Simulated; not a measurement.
**What Si → Al does to TiSi2**

The parent structure is TiSi2 (space group Cmcm, No. 63; a = 3.5459 Å, b = 13.5650 Å, c = 3.5797 Å).

Modification: every Si is replaced by Al; the structure is relaxed again.

Method: Kohn–Sham DFT with the PBE functional, run with PAW and 420 eV plane waves, scalar-relativistic without spin-orbit coupling, earlier PAW set. k-mesh 12×12×12 (Γ-centred); smearing 0.05 eV (Fermi–Dirac), for the changed cell.

The volume per atom goes up by 1.89 Å³ (14.35 Å³ → 16.24 Å³) and the density falls by 0.54 g/cm³ to 3.47 g/cm³. The space group stays Cmcm (No. 63) and the shortest interatomic distance increases by 0.339 Å to 2.743 Å. The band gap remains zero.

Final structure:

```
TiAl2
1.0
    1.98323    -6.48066     0.00000
    1.98323     6.48066     0.00000
    0.00000     0.00000     3.78986
Al Ti
4 2
Cartesian
  1.98323  -5.47483   2.84240
  1.98323   5.47483   0.94747
  1.98323   3.25529   2.84240
  1.98323  -3.25529   0.94747
  1.98323  -1.08446   2.84240
  1.98323   1.08446   0.94747
```

Whether these cells are dynamically stable was not tested. As relaxed here, TiAl2 is a hypothetical phase, not in the database extracts checked. The final runs are not spin-polarised. TiAl2 has a high density of states at the Fermi level and may be magnetic at this level.
